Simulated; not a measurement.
# What Os on a Ir site, symmetric start does to Ir

Consider an 8-atom supercell of Ir in the fcc (Cu type) structure (space group Fm-3m, No. 225; a = 3.8444 Å) at its relaxed geometry.

One thing is altered: a neutral Os on a Ir site, symmetric start, atoms relaxed at fixed cell.

Level of theory: r2SCAN, PAW, 500 eV (scalar-relativistic without spin-orbit coupling). Settings: 8×8×8 k-points, 0.05 eV Fermi–Dirac smearing.

| quantity | base | changed | shift |
|---|---|---|---|
| pressure | 0.3 GPa | -0.7 GPa | -0.93 GPa |
| energy gained by relaxation | – | 0.00 eV | – |

Final structure:

```yaml
crystal:
  lattice:
    - [0.00000, 3.84442, 3.84442]
    - [3.84442, 0.00000, 3.84442]
    - [3.84442, 3.84442, 0.00000]
  atoms:
    - { symbol: Os, position: [0.00000, 0.00000, 0.00000] }
    - { symbol: Ir, position: [0.00000, 0.00000, 0.50000] }
    - { symbol: Ir, position: [0.00000, 0.50000, 0.00000] }
    - { symbol: Ir, position: [0.00000, 0.50000, 0.50000] }
    - { symbol: Ir, position: [0.50000, 0.00000, 0.00000] }
    - { symbol: Ir, position: [0.50000, 0.00000, 0.50000] }
    - { symbol: Ir, position: [0.50000, 0.50000, 0.00000] }
    - { symbol: Ir, position: [0.50000, 0.50000, 0.50000] }
```

Cost of the whole job for the changed cell (relaxation, final SCF and bands): around 70 core-seconds (rough).

The cell is small, so the values are those of an ordered compound at a high defect concentration; dilute-limit values will differ. Symmetry fixes every atom of this cell in place, so the relaxation energy is zero by construction and doesn't show how the neighbours of Os would relax in a larger cell. The symmetric structure may also be a saddle. The base's 0.3 GPa is an effect of the k-mesh: the lattice constant was relaxed on a denser one, where the pressure vanishes. All final runs are without spin polarisation. The defect cell is not spin-polarised.
